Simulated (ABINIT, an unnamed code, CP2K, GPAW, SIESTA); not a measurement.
## One structure in several programs: WBr6 (R-3, 7 atoms in the cell)

Band-structure calculation.

```
WBr6
1.0
    3.28023     1.89385     5.96551
   -3.28023     1.89385     5.96551
    0.00000    -3.78769     5.96551
W Br
1 6
Direct
  0.00000   0.00000   0.00000
  0.22963   0.61674   0.91560
  0.77037   0.38326   0.08440
  0.91560   0.22963   0.61674
  0.08440   0.77037   0.38326
  0.61674   0.91560   0.22963
  0.38326   0.08440   0.77037
```

Shared settings, as the unnamed code writes them: kpoints.mp_grid.grid = 3 3 3; scf.occupations.method = fermi_dirac; scf.occupations.width = 0.01 eV. Potentials and cutoffs stand in the table.

```csv
code,model,gap along the path (eV),smallest direct gap (eV),cutoff
CP2K,"LDA (Pade form), GPW, DZVP-MOLOPT-SR-GTH basis, GTH-PADE potentials (GTH_POTENTIALS)",1.01,1.02,grid 500 Ry
GPAW,"LDA (Perdew-Wang 92), GPAW PAW datasets LDA (gpaw-data 1.0.1)",0.85,0.86,550 eV
SIESTA,"LDA PW92, numerical atomic orbitals DZP, PseudoDojo LDA standard norm-conserving potentials (rewritten from UPF to PSML)",0.74,0.74,grid 350 Ry
ABINIT,"LDA (PW92), norm-conserving pseudopotentials (PseudoDojo nc-sr-04 LDA standard)",0.87,0.87,35 Ha
unnamed code,"LDA (PW92), PAW files made with PBE",0.86,0.86,420 eV
```

On the unnamed code's run: spin-orbit coupling is off.

The spread over the programs that give each value: gap along the path within 0.27 eV; smallest direct gap within 0.28 eV.

CP2K and SIESTA use small atom-centred bases, whose incompleteness enters pressures, forces and empty levels differently from a plane-wave cutoff.

The starting cell comes from a database of computed structures (which also holds hypothetical and non-ambient phases and stackings), without a prior relaxation at this level.

Left out of this page: Quantum ESPRESSO and FLEUR (not drawn, or without a comparable value); Elk (unsound by tests on forces, stress, charge or solver warnings).

Keys are those of the unnamed code.
